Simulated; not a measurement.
**HgSe: energy against strain**

HgSe (zinc blende, F-43m, 30.664 Å³/atom at rest) under an equal strain ε in the (111) plane with the normal axis free, as in a coherent film. PBE in a plane-wave DFT program (PAW, default set), 420 eV, 13×13×13 Γ-centred mesh, Fermi-Dirac smearing 0.05 eV; ions are relaxed within the symmetry of each cell.

Here s stands for strain and y for E less E0.

| strain (%) | E less E0 (meV/atom) |
|---|---|
| -1.25 | 2.31 |
| -0.83 | 1.01 |
| -0.42 | 0.26 |
| 0.00 | 0.00 |
| 0.42 | 0.26 |
| 0.83 | 1.01 |
| 1.25 | 2.27 |
| 2.50 | ? |

Fit y of the 7 rows that show it with a parabola. Least squares gives y = 0.001 - 0.0103·s + 1.4650·s². Residuals (row less fit): 0.007, -0.009, -0.004, -0.001, 0.005, 0.008, -0.007; standard error 0.008 (degrees of freedom: 4). Twice the quadratic coefficient over the volume, 2 × 1.4650 meV × 10⁴ × 0.1602 / 30.664 Å³, is twice the biaxial elastic modulus of this plane = 153 ± 0.6 GPa.

### Question
Predict the withheld y at s = 2.50 from the fit, and compare with the calculation.

### Answer
y = 0.001 - 0.0103 × 2.50 + 1.4650 × 2.50² = 9.131 meV/atom. The calculation gives 8.92 meV/atom, 0.211 meV/atom below the prediction (2.4 % of the range of y in the table). The row lies outside the fitted rows, so this is an extrapolation. From the scatter of the fitted rows alone, a prediction at this place has a standard error of 0.032 meV/atom, so the miss is 6.6 times that.

One order more, fitted to all 13 runs of the series, follows each within 0.01, so the miss is the next term of a smooth law. This level leaves no gap over 0.05 eV at strain -1.25, -0.83, -0.42, 0.00, 0.42, 0.83, 1.25, 2.50, where the mesh may be coarse. Rows are the converged runs of the series near zero and its far end; series whose fitted rows scatter by over a few per cent of the range, as at a crossing or softening among them, aren't shown in this form. Most that stay on the fit to the last digits aren't either.
